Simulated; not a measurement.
## HfO2: alloy series

The reference is HfO₂ in the fluorite structure (space group Fm-3m, No. 225).

```cif
data_HfO2
_chemical_formula_sum 'Hf1 O2'
_space_group_name_H-M_alt 'P 1'
_space_group_IT_number 1
_cell_length_a 3.60492
_cell_length_b 3.60492
_cell_length_c 3.60492
_cell_angle_alpha 60.000
_cell_angle_beta 60.000
_cell_angle_gamma 60.000
loop_
_space_group_symop_operation_xyz
  'x, y, z'
loop_
_atom_site_label
_atom_site_type_symbol
_atom_site_fract_x
_atom_site_fract_y
_atom_site_fract_z
_atom_site_occupancy
Hf1 Hf 0.00000 0.00000 0.00000 1
O1 O 0.25000 0.25000 0.25000 1
O2 O 0.75000 0.75000 0.75000 1
```

The other end (x = 1) is ZrO₂ in the fluorite structure (space group Fm-3m, No. 225): 11.16 Å³/atom, gap 3.32 eV; this end may not be an ambient phase.

Zr replaces a fraction x of Hf; each row is one arrangement (x, atoms in the cell, starting space group or random), fully relaxed.

The values are results of PBE, PAW, 420 eV (without spin-orbit coupling), earlier PAW set, not measurements.

Candidates:
(a) x(Zr) = 0.25, 12 atoms, C2/m
(b) x(Zr) = 0.75, 12 atoms, I4/mmm
(c) x(Zr) = 0.333, 9 atoms, Immm
(d) x(Zr) = 0.75, 12 atoms, P4/mmm

Before the change:

```
Quantity   Result
--------  -------
Band gap  3.75 eV
```

Question: Order them by band gap, lowest first.

Answer: (d) x(Zr) = 0.75, 12 atoms, P4/mmm (3.31 eV), (b) x(Zr) = 0.75, 12 atoms, I4/mmm (3.35 eV), (c) x(Zr) = 0.333, 9 atoms, Immm (3.50 eV), (a) x(Zr) = 0.25, 12 atoms, C2/m (3.56 eV)

Each cell is one ordered arrangement of few atoms, which overstates ordering effects compared with a random alloy. Spin-orbit coupling, missing from the scalar runs, can matter with Hf. No phonon test of stability was made. This is not the structure that HfO2 has at room temperature and ambient pressure. This is not the structure that ZrO2 has at room temperature and ambient pressure.
